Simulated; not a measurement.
System: HoSi (Cmcm, No. 63; structure not from a measured cell). Method: PBEsol (PAW).

Settings: plane-wave cutoff 500 eV, 10×10×10 k mesh, Fermi–Dirac smearing 0.05 eV, ferromagnetic order (all Ho moments parallel), scalar-relativistic PAW data made under PBE.

Computed at the level's own relaxed cell.

Question: Estimate the volume per atom and magnetic moment (largest site, within a sphere) that the calculation returns.

Answer: 
volume per atom: 21.12 Å³/atom
magnetic moment (largest site, within a sphere): 3.66 μB

The run finds no gap.

Note: the magnetic order was assumed, not searched for or taken from measurement; the relaxation could not lower the start's symmetry, so the cell can be a saddle point above a distorted one; the 4f shell is treated without U or exact exchange, so its levels and filling can be wrong.

Moments are spin moments.

Spin–orbit coupling is not included.

Static lattice: no zero-point or thermal effects.

The program is an electronic-structure code.
